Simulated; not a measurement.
This concerns the energy of the reaction as written. Reaction: C (graphite) + Si (diamond) → cell A. Negative: the products are lower in energy.

Cell A: a sheet of composition SiC built on SiC (3C, zinc blende, F-43m) (111), with 1 atoms on that crystal's sites, 2 atoms, hexagonal cell of 3.08 Å (8.2 Å²), symmetry P-6m2 within 0.02 Å, 0.0 Å thick under 16 Å of vacuum, in-plane vectors held at the crystal's; planes from bottom to top: SiC, all atoms in one plane; spin state with PBE: run without spin, k-point mesh 11×11×1.
```
CSi
1.0
    3.07504     0.00000     0.00000
    1.53752     2.66306     0.00000
    0.00000     0.00000    16.00000
Si C
1 1
Direct
  0.00000   0.00000   0.50000
  0.33333   0.33333   0.50000
```

Reference: C (graphite, P6₃/mmc), 4 atoms in the cell, k-point mesh 18×18×6 on the run's own vectors. Conventional cell: a = b = 2.4650 Å, c = 6.7411 Å, α = β = 90.00°, γ = 120.00°.

Reference: Si (diamond, Fd-3m), 2 atoms in the cell, k-point mesh 10×10×10 on the run's own vectors. Conventional cell: a = b = c = 5.421 Å, α = β = γ = 90.00°.

All numbers come from an electronic-structure code, plane waves with PAW, its PAW set soft_1, cutoff 420 eV, 500 eV for r2SCAN. The structures are at rest with PBE+D3(BJ), within the held lattices; other levels are single points on them. HSE06 runs on coarser k-point meshes, mended by the PBE difference between the two meshes. Some cells are metallic or hold partly filled levels, where a hybrid on a coarse mesh is less sure. Neutral cells; Fermi-Dirac smearing of at most 0.05 eV in the solids, energies taken to zero width. The lattices are those relaxed with PBE+D3(BJ) or held as stated, so at other levels the solids can be strained, which adds to the spread. A dispersion term (D3(BJ), or D4 for r2SCAN) was computed beside these levels and is taken off wherever the name lacks it. Nuclei at rest; no vibrational terms. Cell A has symmetry P-6m2 within 0.02 Å and got no random move, so less symmetric positions, which may lie lower, weren't tried.

Question: What is the computed value (r2SCAN)?

Answer: 0.52 eV, for C (graphite) + Si (diamond) → cell A.

Question: What do the other levels give, and how wide is the spread?

Answer: 
```csv
Functional,value (eV),less r2SCAN
PBE,0.59,0.07
PBE+D3(BJ),0.81,0.29
r2SCAN+D4,0.62,0.10
HSE06,0.57,0.05
```

The levels shown span 0.29 eV, from r2SCAN (0.52) to PBE+D3(BJ) (0.81).
